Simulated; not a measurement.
Input and output of a self-consistent single point for a (111) slab of AlN (cut from a parent of space group no. 216; 16 atoms in the cell).

Level of theory: r2SCAN, PAW files made with PBE (plane waves).

```yaml
crystal:
  lattice:
    - [6.10253, 0.00000, 0.00000]
    - [3.05126, 5.28494, 0.00000]
    - [0.00000, 0.00000, 20.41320]
  atoms:
    - { symbol: Al, position: [0.69844, 0.08828, 0.39190] }
    - { symbol: Al, position: [0.19844, 0.58828, 0.39190] }
    - { symbol: Al, position: [0.69844, 0.58828, 0.39190] }
    - { symbol: Al, position: [0.19844, 0.08828, 0.39190] }
    - { symbol: Al, position: [0.36511, 0.75495, 0.51544] }
    - { symbol: Al, position: [0.86511, 0.25495, 0.51544] }
    - { symbol: Al, position: [0.36511, 0.25495, 0.51544] }
    - { symbol: Al, position: [0.86511, 0.75495, 0.51544] }
    - { symbol: N, position: [0.69844, 0.08828, 0.48456] }
    - { symbol: N, position: [0.19844, 0.58828, 0.48456] }
    - { symbol: N, position: [0.69844, 0.58828, 0.48456] }
    - { symbol: N, position: [0.19844, 0.08828, 0.48456] }
    - { symbol: N, position: [0.36511, 0.75495, 0.60810] }
    - { symbol: N, position: [0.86511, 0.25495, 0.60810] }
    - { symbol: N, position: [0.36511, 0.25495, 0.60810] }
    - { symbol: N, position: [0.86511, 0.75495, 0.60810] }
```

Reference input (self-consistent single point, DFT, PBE, plane waves, PAW files): basis.ecutwfc = 30.9 Ry; kpoints.mp_grid.grid = 4 4 1; hamiltonian.xc = pbe; hamiltonian.pseudopotentials = {kind: paw} (the program's default PAW files); scf.occupations.method = cold; scf.occupations.width = 0.0073 Ry; efield.axis = 3; efield.dipole_correction = true. This run's input differs from it in these lines:

Input:
```diff
@@ -23,3 +23,3 @@
 basis:
-  ecutwfc: 30.9 Ry
+  ecutwfc: 36.7 Ry
 kpoints:
@@ -27,3 +27,3 @@
 hamiltonian:
-  xc: pbe
+  xc: r2scan
   pseudopotentials: { paw: { folder: ./paw }, kind: paw }
```

Log, with long lists cut:

```
SCF iter   1: F=—  HF=-7407.350738 eV  |F-HF|=—  |Δ(HF+E_count)|=         —  Δρ=7.86e-2  dr2=1.44e2  dr2_τ=4.20e0  ethr=3.10e-3  p=-0.000 e·Å  D=-3.17e-9 V/Å  ΔV_dip=0.00 eV  dr2_dipole=4.05e1  V_vac-E_F(+/−)=8.30/8.30 eV  ⟨swp⟩=9.2  Hψ=1024  [...]
all-band conjugate gradients solve this SCF's bands
efield: sawtooth ramp at fractional position 0.9500 (placed from the atoms, in the widest stretch of the axis that holds none …
   [... lines left out ...]
SCF iter  14: F=—  HF=-7392.261465 eV  |F-HF|=—  |Δ(HF+E_count)|=   8.96e-5  S|Δr|=    0.00e0  Δρ=2.57e-6  dr2=6.21e-8  dr2_τ=4.47e-9  ethr=1.56e-10  p=-0.950 e·Å  D=-2.61e-1 V/Å  ΔV_dip=5.33 eV  dr2_dipole=2.43e-9  V_vac-E_F(+/−)=9.43/4.10 eV  [...]
SCF iter  15: F=-7392.261465 eV  HF=-7392.261465 eV  |F-HF|=5.74e-8  |Δ(HF+E_count)|=   1.69e-8  S|Δr|=    0.00e0  Δρ=1.03e-6  dr2=5.32e-8  dr2_τ=9.67e-10  ethr=9.71e-11  p=-0.950 e·Å  D=-2.61e-1 V/Å  ΔV_dip=5.33 eV  dr2_dipole=1.96e-8  [...]
SCF 1 converged in 15 iterations: F = -7392.261465 eV  dr2 = 5.32e-8
Stability not checked (fill_not_monotonic)
Free energy (F): -7392.261465 eV
Internal energy: -7392.251052 eV  (E = F + TS)
E sigma→0 (E₀):  -7392.257994 eV
Entropy (-TS):   -0.010413 eV (-0.651 meV/atom)
Fermi energy:    -2.839013 eV
Dipole field:    D = -0.261152 V/Å  (p = -0.950153 e·Å, saw-weighted, corrected)
Work function:   Φ+ = 9.4288 eV   Φ− = 4.0978 eV
Levels:          The Fermi level and band energies are counted from a zero that moves with the ramp; work functions are not
--- Forces (eV/Å), atoms counted from 1 ---
   [... lines left out ...]
  atom  10  N     -0.00000000     0.00000000    -1.13403236
  atom  11  N     -0.00000000     0.00000000    -1.13403236
  atom  12  N     -0.00000000     0.00000000    -1.13403236
  atom  13  N      0.00000000    -0.00000000     0.16838113
  atom  14  N      0.00000000    -0.00000000     0.16838113
  atom  15  N      0.00000000    -0.00000000     0.16838113
  atom  16  N      0.00000000    -0.00000000     0.16838113
```

The run converged in 15 iterations. Against the reference run the largest force stays at 1.134 eV/Å.

The starting cell comes from a database of computed structures (which also holds hypothetical and non-ambient phases and stackings), without a prior relaxation at this level. The slab is cut from that crystal, and its faces are unrelaxed. It is polar, with Al on one face and N on the other, and the cut breaks three of the four bonds of each surface atom, not the usual one; the work functions belong to this unfavourable termination. Its lattice was rescaled in the plane by a random factor within 2.5 % of one. Spin polarisation is off, though cut faces can carry moments; the slab shows no gap. Forces in this geometry exceed 1 eV/Å. The cutoff lies below the one recommended for these files.

Cost on one core of a shared machine: roughly 60 s.
